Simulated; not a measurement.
These are PBE (plane waves to 420 eV, PAW) values and carry that method's errors.

Planar average of the electrostatic potential across the slab, in eV from the Fermi level, for Cl on the 1x1 (110) surface of bcc Mo, one in a 1x1 cell, started at the site 'hollow Mo-Mo-Mo':

(z (Å), V (eV)): (5.49, 4.51); (5.78, 4.51); (6.07, 4.50); (6.36, 4.49); (6.64, 4.47); (6.93, 4.43); (7.22, 4.35); (7.51, 4.19); (7.80, 3.87); (8.09, 3.24); (8.38, 2.01); (8.67, -0.42); (8.96, -5.93); (9.24, -14.58); (9.53, -21.60); (9.82, -22.85); (10.11, -17.67); (10.40, -9.24); (10.69, -3.49); (10.98, -4.31); (11.27, -11.27); (11.56, -19.59); (11.84, -23.58); (12.13, -20.83); (12.42, -12.93); (12.71, -4.98); (13.00, -2.15); (13.29, -5.28); (13.58, -13.35); (13.87, -21.04); (14.16, -23.43); (14.44, -19.11); (14.73, -10.63); (15.02, -3.68); (15.31, -2.59); (15.60, -7.74); (15.89, -16.48); (16.18, -22.82); (16.47, -23.14); (16.76, -17.40); (17.04, -9.12); (17.33, -4.33); (17.62, -6.57); (17.91, -11.05); (18.20, -12.89); (18.49, -10.57); (18.78, -4.77); (19.07, 0.82); (19.36, 2.97); (19.64, 3.74); (19.93, 4.03); (20.22, 4.14); (20.51, 4.18); (20.80, 4.20); (21.09, 4.20); (21.38, 4.21); (21.67, 4.21); (21.96, 4.21); (22.24, 4.21); (22.53, 4.21)

Slab: 5 atoms, 6.5 Å thick at the start under the adsorbate (thin: gaps and levels are the slab's own); k 12x12x1, smearing 0.1 eV, dipole-corrected; 2 atoms held, the rest relaxed; held to the start's symmetry, so lower structures may exist; no spin, no spin-orbit, no U, no dispersion correction. At the end it is bonded to 3 Mo. In PBE it is, or lies within 0.03 eV of, the lowest of the starts that converged.

Problem. The surface cell has an area of 7.06 Å². What dipole along the normal does the step between the two vacuum levels imply?

Solution. the top vacuum level lies 0.31 eV below the bottom one; p = −ε₀ A ΔV (ε₀ = 0.005526 e/(V·Å)) gives 0.01 e·Å a cell.
